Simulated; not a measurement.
Start from AlN in the rock salt structure (space group Fm-3m, No. 225; a = 4.0452 Å; a model cell, its experimental status unchecked). Axes: x, y, z lie along the cube axes.

Perturbation: strain tensor (xx, yy, zz, yz, xz, xy) = (−0.63, +0.99, −0.01, +1.27, +0.79, +0.16) %; the atoms relax in the strained cell.

Levels (PAW): PBEsol (420 eV, no spin-orbit coupling); r2SCAN (500 eV, no SOC).

The geometry is relaxed with PBEsol.

| Quantity | Result |
|---|---|
| PBEsol smallest direct gap | 5.33 eV |
| PBEsol band gap | 4.03 eV |
| PBEsol pressure | -0.69 GPa |

With r2SCAN at the same geometry, the smallest direct gap goes up by 0.81 eV, from 5.33 eV to 6.14 eV; the band gap increases by 0.89 eV, from 4.03 eV to 4.92 eV; the pressure decreases by 1.54 GPa, from -0.69 GPa to -2.23 GPa.

Single points use the geometry relaxed with PBEsol. Their cutoffs differ, which shifts pressures a little. No phonon test of stability was made. The base started in Pnma and relaxed to Fm-3m at this level. This is not the structure that AlN has at room temperature and ambient pressure.
